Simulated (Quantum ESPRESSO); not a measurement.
Worked example: self-consistent single point of HgF (I4mm, 4 atoms in the cell) in Quantum ESPRESSO

Method: LDA (PZ), GBRV 1.5 ultrasoft (LDA) pseudopotentials (plane waves; Quantum ESPRESSO 7.5).

This input was run:

```fortran
&CONTROL
    calculation = 'scf'
    prefix = 'hgf'
    outdir = './work'
    pseudo_dir = './'
    tprnfor = .true.
    tstress = .true.
/
&SYSTEM
    ibrav = 0
    nat = 4
    ntyp = 2
    ecutwfc = 40
    ecutrho = 200
    occupations = 'fixed'
    nbnd = 25
/
&ELECTRONS
    conv_thr = 1e-10
/
ATOMIC_SPECIES
Hg   200.5920  hg_lda_v1.uspp.F.UPF
F     18.9984  f_lda_v1.4.uspp.F.UPF
CELL_PARAMETERS {angstrom}
  -1.8349630000     1.8349630000     5.5393180000
   1.8349630000    -1.8349630000     5.5393180000
   1.8349630000     1.8349630000    -5.5393180000
ATOMIC_POSITIONS {angstrom}
Hg    0.0000000000    0.0000000000    9.8492729990
Hg    0.0000000000    0.0000000000    1.2793608853
F     0.0000000000    0.0000000000    7.6237633634
F     0.0000000000    0.0000000000    3.4548726366
K_POINTS {automatic}
4 4 4  0 0 0
```

Log, with long lists cut:

```
     Message from routine setup:
     using ibrav=0 with symmetry is DISCOURAGED, use correct ibrav instead
     G-vector sticks info
     --------------------
     sticks:   dense  smooth     PW     G-vecs:    dense   smooth      PW
     Sum        1625    1309    471                24031    17239    3797

     bravais-lattice index     =            0
     lattice parameter (alat)  =      11.5595  a.u.
     unit-cell volume          =     503.4629 (a.u.)^3
     number of atoms/cell      =            4
     number of atomic types    =            2
     number of electrons       =        38.00
     number of Kohn-Sham states=           25
     kinetic-energy cutoff     =      40.0000  Ry
     charge density cutoff     =     200.0000  Ry
     scf convergence threshold =      1.0E-10
     mixing beta               =       0.7000
     number of iterations used =            8  plain     mixing
     Exchange-correlation=  SLA  PZ   NOGX NOGC
                           (   1   1   0   0   0   0   0)

     crystal axes: (cart. coord. in units of alat)
               a(1) = (  -0.299975   0.299975   0.905555 )
               a(2) = (   0.299975  -0.299975   0.905555 )
               a(3) = (   0.299975   0.299975  -0.905555 )

     reciprocal axes: (cart. coord. in units 2 pi/alat)
               b(1) = (  0.000000  1.666803  0.552148 )
               b(2) = (  1.666803  0.000000  0.552148 )
               b(3) = (  1.666803  1.666803  0.000000 )

     ./hg_lda_v1.uspp.F.UPF
     Pseudo is Ultrasoft + core correction, Zval = 12.0
     Using radial grid of  985 points,  6 beta functions with:
     Q(r) pseudized with  8 coefficients,  rinner =    2.000   2.000   2.000
                                                       2.000   2.000

     ./f_lda_v1.4.uspp.F.UPF
     Pseudo is Ultrasoft, Zval =  7.0
     Using radial grid of  799 points,  4 beta functions with:
     Q(r) pseudized with  8 coefficients,  rinner =    0.950   0.950   0.950

     atomic species   valence    mass     pseudopotential
     Hg               12.00   200.59200     Hg( 1.00)
     F                 7.00    18.99840     F ( 1.00)

      8 Sym. Ops. (no inversion) found

   Cartesian axes

     site n.     atom                  positions (alat units)
         1        Hg     tau(   1) = (   0.0000000   0.0000000   1.6101361  )
         2        Hg     tau(   2) = (   0.0000000   0.0000000   0.2091469  )
         3        F      tau(   3) = (   0.0000000   0.0000000   1.2463150  )
         4        F      tau(   4) = (   0.0000000   0.0000000   0.5647945  )

     number of k points=    13
                       cart. coord. in units 2pi/alat
        k(    1) = (   0.0000000   0.0000000   0.0000000), wk =   0.0312500
        k(    2) = (   0.4167007   0.4167007   0.0000000), wk =   0.1250000
        k(    3) = (  -0.8334015  -0.8334015   0.0000000), wk =   0.0625000
   [... 10 lines left out ...]

     Dense  grid:    24031 G-vectors     FFT dimensions: (  54,  54,  54)

     Smooth grid:    17239 G-vectors     FFT dimensions: (  48,  48,  48)

     Initial potential from superposition of free atoms

     starting charge      37.9999, renormalised to      38.0000

     Self-consistent Calculation

     iteration #  1     ecut=    40.00 Ry     beta= 0.70
     Davidson diagonalization with overlap
     ethr =  1.00E-02,  avg # of iterations =  3.2

     total energy              =    -311.86913032 Ry
     estimated scf accuracy    <       0.54656873 Ry

     iteration #  2     ecut=    40.00 Ry     beta= 0.70
     Davidson diagonalization with overlap
     ethr =  1.44E-03,  avg # of iterations =  2.6

     total energy              =    -311.84953050 Ry
     estimated scf accuracy    <       1.52737713 Ry

     iteration #  3     ecut=    40.00 Ry     beta= 0.70
     Davidson diagonalization with overlap
     ethr =  1.44E-03,  avg # of iterations =  2.0

     total energy              =    -312.15279399 Ry
     estimated scf accuracy    <       0.01563297 Ry

   [... 6 blocks of this kind left out ...]

     iteration # 10     ecut=    40.00 Ry     beta= 0.70
     Davidson diagonalization with overlap
     ethr =  7.66E-11,  avg # of iterations =  2.0

     total energy              =    -312.15554494 Ry
     estimated scf accuracy    <          3.7E-09 Ry

     iteration # 11     ecut=    40.00 Ry     beta= 0.70
     Davidson diagonalization with overlap
     ethr =  9.80E-12,  avg # of iterations =  2.2

     End of self-consistent calculation

          k = 0.0000 0.0000 0.0000 (  2145 PWs)   bands (ev):

   -15.9096 -15.4717  -1.6250   0.0417   0.0417   0.2646   0.4805   0.5175
     0.5175   0.8290   0.9134   1.0682   1.3092   1.4155   2.7498   3.0036
     3.0036   3.0626   3.0626   8.5901  10.9833  14.5247  14.5247  18.0851
    18.0857

          k = 0.4167 0.4167 0.0000 (  2132 PWs)   bands (ev):

   -15.7821 -15.5349  -1.5331  -0.3720  -0.0697   0.1105   0.4232   0.4638
     0.5817   0.7676   0.9091   1.1879   1.5354   1.6606   2.5806   2.9512
     3.0395   3.6709   4.3487   9.1225  11.3199  11.5202  12.8409  14.3565
    14.5822

   [... 11 blocks of this kind left out ...]

     highest occupied, lowest unoccupied level (ev):     4.8434    6.3587

!    total energy              =    -312.15554494 Ry
     estimated scf accuracy    <          8.6E-11 Ry

     The total energy is the sum of the following terms:
     one-electron contribution =     -84.85108209 Ry
     hartree contribution      =      73.49231612 Ry
     xc contribution           =     -95.38436520 Ry
     ewald contribution        =    -205.41241377 Ry

     convergence has been achieved in  11 iterations

     Forces acting on atoms (cartesian axes, Ry/au):

     atom    1 type  1   force =     0.00000000    0.00000000   -0.04080208
     atom    2 type  1   force =     0.00000000    0.00000000    0.03174506
     atom    3 type  2   force =     0.00000000    0.00000000    0.02183785
     atom    4 type  2   force =     0.00000000   -0.00000000   -0.01278083

     Total force =     0.057557     Total SCF correction =     0.000025

          total   stress  (Ry/bohr**3)                   (kbar)     P=      -56.52
  -0.00029463   0.00000000   0.00000000          -43.34        0.00        0.00
   0.00000000  -0.00029463   0.00000000            0.00      -43.34        0.00
   0.00000000   0.00000000  -0.00056346            0.00        0.00      -82.89

   JOB DONE.
```

The run converged in 11 iterations.

The starting cell comes from a database of computed structures (which also holds hypothetical and non-ambient phases and stackings), without a prior relaxation at this level. Its lattice was rescaled by up to half a per cent. One atom was moved a little off its site on purpose. Spin-orbit coupling is off. With a pressure of about -6 GPa the cell is away from its equilibrium volume at this level. Forces in this geometry exceed 1 eV/Å.

Cost on one core of a shared machine: roughly 40 s.
